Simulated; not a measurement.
Start of a relaxation of Si0.875Ge0.125 (zinc blende type, (001) cell of 16 atoms) strained to Si (held in plane at the lattice of Si; the alloy is one fixed pattern in a 16-atom cell, repeated, and so ordered):

```yaml
crystal:
  lattice:
    - [7.73808, 0.00000, 0.00000]
    - [0.00000, 7.73808, 0.00000]
    - [0.00000, 0.00000, 5.52894]
  atoms:
    - { symbol: Si, position: [0.00000, 0.00000, 0.00000] }
    - { symbol: Si, position: [0.00000, 0.50000, 0.00000] }
    - { symbol: Si, position: [0.50000, 0.00000, 0.00000] }
    - { symbol: Ge, position: [0.50000, 0.50000, 0.00000] }
    - { symbol: Si, position: [0.25000, 0.00000, 0.25000] }
    - { symbol: Si, position: [0.25000, 0.50000, 0.25000] }
    - { symbol: Si, position: [0.75000, 0.00000, 0.25000] }
    - { symbol: Si, position: [0.75000, 0.50000, 0.25000] }
    - { symbol: Ge, position: [0.25000, 0.25000, 0.50000] }
    - { symbol: Si, position: [0.25000, 0.75000, 0.50000] }
    - { symbol: Si, position: [0.75000, 0.25000, 0.50000] }
    - { symbol: Si, position: [0.75000, 0.75000, 0.50000] }
    - { symbol: Si, position: [0.00000, 0.25000, 0.75000] }
    - { symbol: Si, position: [0.00000, 0.75000, 0.75000] }
    - { symbol: Si, position: [0.50000, 0.25000, 0.75000] }
    - { symbol: Si, position: [0.50000, 0.75000, 0.75000] }
```

Calculation: PBE (plane waves to 420 eV, PAW). Scalar-relativistic, without spin–orbit coupling. Its k-point mesh 4×4×6, Fermi–Dirac width 0.01 eV.

Held fixed: cell quantities a, b, angles; free forces relaxed under 0.015 eV/Å.

What does it relax into, and how much energy is released?

The energy falls by 0.059 eV, and the end has space group C222_1, which the start had and the run cannot lower.

```yaml
crystal:
  lattice:
    - [7.73808, 0.00000, 0.00000]
    - [0.00000, 7.73808, 0.00000]
    - [0.00000, 0.00000, 5.52126]
  atoms:
    - { symbol: Si, position: [0.99885, 0.99885, 0.00000] }
    - { symbol: Si, position: [0.99880, 0.50118, 0.00026] }
    - { symbol: Si, position: [0.50118, 0.99880, 0.99974] }
    - { symbol: Ge, position: [0.50116, 0.50116, 0.00000] }
    - { symbol: Si, position: [0.24941, 0.99643, 0.24447] }
    - { symbol: Si, position: [0.24642, 0.50358, 0.25000] }
    - { symbol: Si, position: [0.75063, 0.99937, 0.25000] }
    - { symbol: Si, position: [0.75357, 0.50059, 0.25553] }
    - { symbol: Ge, position: [0.24884, 0.24884, 0.50000] }
    - { symbol: Si, position: [0.24882, 0.75120, 0.49974] }
    - { symbol: Si, position: [0.75120, 0.24882, 0.50026] }
    - { symbol: Si, position: [0.75115, 0.75115, 0.50000] }
    - { symbol: Si, position: [0.99643, 0.24941, 0.75553] }
    - { symbol: Si, position: [0.99937, 0.75063, 0.75000] }
    - { symbol: Si, position: [0.50358, 0.24642, 0.75000] }
    - { symbol: Si, position: [0.50059, 0.75357, 0.74447] }
```
